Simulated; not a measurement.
The structure below was relaxed with PBEsol/PAW, spin-orbit coupling left out.

```xyz
2
Lattice="3.3269 0.0000 0.0000 -1.6634 2.8812 0.0000 0.0000 0.0000 5.4597" Properties=species:S:1:pos:R:3 pbc="T T T"
Sn     0.0000     1.9208     4.0948
Sn     1.6634     0.9604     1.3649
```

Find the space group and the Wyckoff positions.

Space group P6₃/mmc (No. 194); a = b = 3.3269 Å, c = 5.4597 Å, α = β = 90.00°, γ = 120.00°

```tsv
atom	site	symmetry	x	y	z
Sn	2d	-6m2	0.6667	0.3333	0.2500
```

Describe the coordination.

The crystal has 2 atoms in its conventional cell. Conventional cell: a = 3.327 Å, b = 3.327 Å, c = 5.460 Å, α = 90.00°, β = 90.00°, γ = 120.00°. Sn is coordinated by 12 Sn at 3.327–3.338 Å (anticuboctahedral). (Neighbours: up to the widest gap in distance over summed covalent radii, below 1.35, at either atom.)

This is a hypothetical hcp form of tin, made by putting Sn in place of Co in hcp cobalt and relaxing within that symmetry; its stability was not tested. Tin's known phases at ambient pressure are the diamond-structured α-Sn and the tetragonal β-Sn.
